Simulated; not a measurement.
## (AlP)2/(GaP)7 zinc blende (111) superlattice on GaAs

A (111) superlattice of 2 double layers of AlP and 7 of GaP (both in the zinc blende type), in-plane lattice that of GaAs; the cell holds Al2P9Ga7.

Level of theory: PBE (plane waves to 420 eV, PAW). No spin–orbit coupling; PBE gaps are too small against experiment. Its k-point mesh 9×9×1, Fermi–Dirac width 0.01 eV.

The period comes out as 28.12 Å. The in-plane lattice vector comes out as 4.063 Å and the strain of bulk AlP held on this lattice, in plane and along the normal comes out as +4.32 %, then -2.06 %. The strain of bulk GaP held on this lattice, in plane and along the normal is +4.36 %, then -1.65 %. The PBE gap of the superlattice over the mesh and listed points off it comes out as 0.78 eV.

```
CELL_PARAMETERS angstrom
      4.06308     0.00000     0.00000
     -2.03154     3.51873     0.00000
      0.00000     0.00000    28.11628
ATOMIC_POSITIONS crystal
  Al 0.00000 0.00000 0.99945
  P  0.00000 0.00000 0.08435
  Al 0.33333 0.66667 0.11013
  P  0.33333 0.66667 0.19477
  Ga 0.66667 0.33333 0.22117
  P  0.66667 0.33333 0.30605
  Ga 0.00000 0.00000 0.33227
  P  0.00000 0.00000 0.41723
  Ga 0.33333 0.66667 0.44349
  P  0.33333 0.66667 0.52845
  Ga 0.66667 0.33333 0.55471
  P  0.66667 0.33333 0.63967
  Ga 0.00000 0.00000 0.66593
  P  0.00000 0.00000 0.75089
  Ga 0.33333 0.66667 0.77715
  P  0.33333 0.66667 0.86208
  Ga 0.66667 0.33333 0.88849
  P  0.66667 0.33333 0.97371
```
